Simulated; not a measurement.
# Effect of x(P) = 0.25, 8 atoms, Cm on BAs

The reference is BAs in the zinc blende structure (space group F-43m, No. 216; a = 4.7839 Å).

The other end (x = 1) is BP in the zinc blende structure (space group F-43m, No. 216): 11.67 Å³/atom, gap 1.41 eV.

Perturbation: P replaces 25.0 % of the As, ordered in a cell of 8 atoms (starting symmetry Cm) and fully relaxed.

Method: r2SCAN, PAW, cutoff 500 eV, scalar-relativistic without spin-orbit coupling. Γ-centred 10×10×6 mesh, Fermi–Dirac width 0.05 eV, for the changed cell.

| quantity | base | changed | shift |
|---|---|---|---|
| volume per atom | 13.69 Å³ | 13.16 Å³ | -0.53 Å³ |
| shortest interatomic distance | 2.071 Å | 1.965 Å | -0.106 Å |
| band gap | 1.38 eV | 1.32 eV | -0.06 eV |
| gap character (in this cell's own zone, which can be folded) | – | indirect, Γ → k = (0.400, 0.400, -0.167) in the run's primitive reciprocal basis | – |
| valence-band top at Γ (three highest levels, from the VBM) | 0.00, 0.00, 0.00 eV | 0.00, -0.04, -0.08 eV | – |
| mixing energy | – | +9 meV/atom | – |
| deviation of the volume from the linear (Vegard-type) interpolation | – | -0.2 % | – |
| bowing parameter b of this ordering, from Eg = [1−x] Eg[0] + x Eg[1] − b x [1−x] | – | 0.3 eV | – |
| mean first-shell distances | – | As–B 2.063 Å (end compound 2.071 Å), P–B 1.989 Å (end compound 1.964 Å) | – |

These are small ordered cells, not random alloys; other orderings at the same x differ. Whether these cells are dynamically stable was not tested. Labels are those of the standard path for the cell's own space group.
